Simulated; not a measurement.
We consider PbI2 (R-3m, No. 166, 6 atoms in the cell; start COD 9009143), described by r²SCAN+rVV10 (PAW).

Settings: plane-wave cutoff 560 eV, 8×8×8 k mesh, Fermi–Dirac smearing 0.01 eV, scalar-relativistic PAW data made under PBE.

Cell (relaxed at this level):

```cif
data_I4Pb2
_chemical_formula_sum 'Pb2 I4'
_space_group_name_H-M_alt 'P 1'
_space_group_IT_number 1
_cell_length_a 14.38070
_cell_length_b 14.38070
_cell_length_c 14.38070
_cell_angle_alpha 18.243
_cell_angle_beta 18.243
_cell_angle_gamma 18.243
loop_
_space_group_symop_operation_xyz
  'x, y, z'
loop_
_atom_site_label
_atom_site_type_symbol
_atom_site_fract_x
_atom_site_fract_y
_atom_site_fract_z
_atom_site_occupancy
Pb1 Pb 0.00000 0.00000 0.00000 1
Pb2 Pb 0.50000 0.50000 0.50000 1
I1 I 0.12230 0.12230 0.12230 1
I2 I 0.87770 0.87770 0.87770 1
I3 I 0.28898 0.28898 0.28898 1
I4 I 0.71102 0.71102 0.71102 1
```

### Question
Give the computed band gap.

### Answer

* **band gap**: 2.60 eV (on the SCF k mesh)

Note: the relaxation could not lower the start's symmetry, so the cell can be a saddle point above a distorted one.

Spin–orbit coupling is not included; with these elements it can move the gap by several tenths of an eV or more.

The computed numbers hold no vibrational or temperature effects.

It cost roughly 12 core-minutes of CPU time.
